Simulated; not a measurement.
Polymorphs of IrO2, PBEsol, DFPT electron-phonon coupling, linearised Boltzmann equation; geometry: relaxed with this functional, without spin-orbit coupling.
- P4_2/mnm, primitive cell of 6: a = b = 4.471 Å, c = 3.153 Å, α = β = γ = 90.00°
- Pa-3, primitive cell of 12: a = b = c = 4.8625 Å, α = β = γ = 90.00°

| Space group | volume per atom (Å³) | resistivity at 300 K | mean free path at 300 K |
|---|---|---|---|
| P4_2/mnm | 10.5 | [?] | 16.3 nm |
| Pa-3 | 9.6 | 18.9 μΩ·cm | [?] |

Q: Some entries are withheld; supply them.

A: 
- P4_2/mnm, resistivity at 300 K: 8.4 μΩ·cm
- Pa-3, mean free path at 300 K: 5.1 nm

Metals; harmonic phonons alone scatter; means over directions. The mean free path is weighted by the current that each state carries. Halving the electron mesh moves these values by up to 6 %; q meshes are mostly untested. Some of the runs warned that the eigensolver left states short of its tolerance. Spin-orbit coupling is left out.

IrO2 (Pa-3) is not the form stable at room temperature and pressure; it is a metastable, high-pressure, high- or low-temperature or hypothetical form. The missing spin-orbit coupling matters most for IrO2 (P4_2/mnm), IrO2 (Pa-3).
